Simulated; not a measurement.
Start from SrTiO₃ in the cubic perovskite structure (space group Pm-3m, No. 221; a = 3.936 Å). Axes: x, y, z lie along the cube axes.

Computed with PBE, scalar-relativistic without spin-orbit coupling.

Now apply this change: a pure shear with ε_xy = ε_yx = 0.0200, atoms relaxed at fixed cell.

**Question.** Predict the stress tensor and what it implies for the stiffness.

**Answer.** Stress of the strained cell less that of the base (GPa, compression positive):
```
   0.14   -4.41    0.00
  -4.41    0.14    0.00
   0.00    0.00    0.09
```

Then −Δσ/γ with γ = 2ε = 0.0400 gives secant stiffness values (nonlinear terms included at this strain): C66 ≈ 110 GPa.

As a check, the harmonic strain energy −½ V₀ Δσ:ε is 6.7 meV/atom; the computed energy rise is 6.7 meV/atom.

Whether these cells are dynamically stable was not tested. The final runs are not spin-polarised. Many cubic perovskites are stable only at high temperature; tilts and polar distortions were not tested.
